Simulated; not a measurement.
The program is run on the (100) slab of La (cut from a parent of space group no. 194; 4 atoms in the cell), and the run fails. The aim is a self-consistent single point with DFT, LDA (PW92), plane waves, default PAW files made with PBE.

Cell that was meant: a = 3.7610 Å, b = 6.1063 Å, c = 17.4285 Å, α = 90.00°, β = 90.00°, γ = 90.00°.

Part of the input:

Input:
```yaml
  dipole_correction: true
scf:
  occupations: { method: gaussian, width: 0.1 }
  max_iter: 2
output:
  forces: true
  eigenvalues: true
```

Output (repeated stretches shortened):

```
SCF iter   1: F=—  HF=-24300.902572 eV  |F-HF|=—  |Δ(HF+E_count)|=         —  Δρ=3.84e-3  dr2=3.56e-1  ethr=1.77e-3  p=-0.008 e·Å  D=-3.51e-3 V/Å  ΔV_dip=0.06 eV  dr2_dipole=1.85e-2  V_vac-E_F(+/−)=2.71/2.65 eV  ⟨swp⟩=19.2  Hψ=7077  notcnv=0
all-band conjugate gradients solve this SCF's bands
efield: sawtooth ramp at fractional position 0.9488 (placed from the atoms, in the widest stretch of the axis that holds none …
   [... lines left out ...]
WARN: efield: at this solve's end the planar-averaged density reaches 1.64e-4 e/Å³ inside the ramp window [0.8914, 0.1062] (bound 1e-5 e/Å³) …
Error: did not converge after 2 iterations: dr2 = 1.71e-2 (threshold 1.00e-7), under the density mixer `msr1`, which `scf.mixing.algorithm: auto` chose by the deck's other keys (type `scf.mixing.algorithm: msr1` to keep it); raise `scf.max_iter`, which need not help a stalled SCF, or adjust the mixing (`scf.mixing`) or, under a smearing, its width (`scf.occupations.width`, in either direction: another width is another result) — the other mixer that `auto` picks from is left to try (`scf.mixing.algorithm: broyden`); it can need more iterations, either can converge an SCF that the other leaves open, and the two can end on different states; the input reference at [...]
```

Task: What caused this, and what should be changed?

Result: The fault is an iteration limit that is too low. The loop is cut before its threshold is met, so whatever is printed at the end is not self-consistent. To fix it, raise the limit, or leave it to the default. The run ended unconverged after 2 iterations.

The sound input it was made from differs as follows (other fixes are possible):
```diff
-  max_iter: 2
```

With that input, the run converged in 11 iterations: free energy E − TS (on the zero of these files) -24300.8841 eV; Fermi level (on the code's own zero) 2.33 eV; largest force (vector length) 0.838 eV/Å (DFT, LDA (PW92), plane waves, default PAW files made with PBE).

On the sound input: the starting cell was generated: these elements placed on a structure prototype, without a prior relaxation; it need not be a known phase or ordering of this composition. The slab is cut from that crystal, and its faces are unrelaxed. Its atoms were displaced at random.
